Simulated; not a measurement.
**SiH3 on the 1x1 (110) surface of 3C silicon carbide (cut with top plane C + Si), one in a 2x2 cell, started at the site 'over Si at depth 1.5 Å'**

Host crystal: 3C silicon carbide, with a band gap (PBE, scalar-relativistic without spin-orbit coupling).

Level of theory: PBE (plane waves to 420 eV, PAW).

Set-up: 52 atoms, 7.7 Å thick at the start under the adsorbate (thin: gaps and levels are the slab's own); mesh 3x3x1; 0.01 eV smearing; dipole correction on; 24 atoms held, the rest relaxed; no symmetry held; spin-polarised, no spin-orbit, no U, no dispersion correction. The slab shows no gap over 0.04 eV on its mesh. The starting moment vanished. At the end it is bonded to C. In PBE it is, or lies within 0.03 eV of, the lowest of the starts that converged.

| Item | Result |
|---|---|
| adsorption energy against SiH4(g) − ½ H2(g) | -1.23 eV |
| change of the step from the bottom to the top vacuum level, against the clean slab | -1.24 eV |
| energy released by relaxation | 1.49 eV |
| height of the binding atom over the mean of the host atoms within 0.3 Å of the top one | 165.0 pm |
| nearest host atoms of the binding atom | C at 1.87 Å, Si at 3.12 Å, Si at 3.12 Å |
| largest move of a host atom | 0.08 Å |
| cost | about 90 core-minutes (a rough figure) |

A negative adsorption energy means that the adsorbate is more stable on the surface than in its reference.
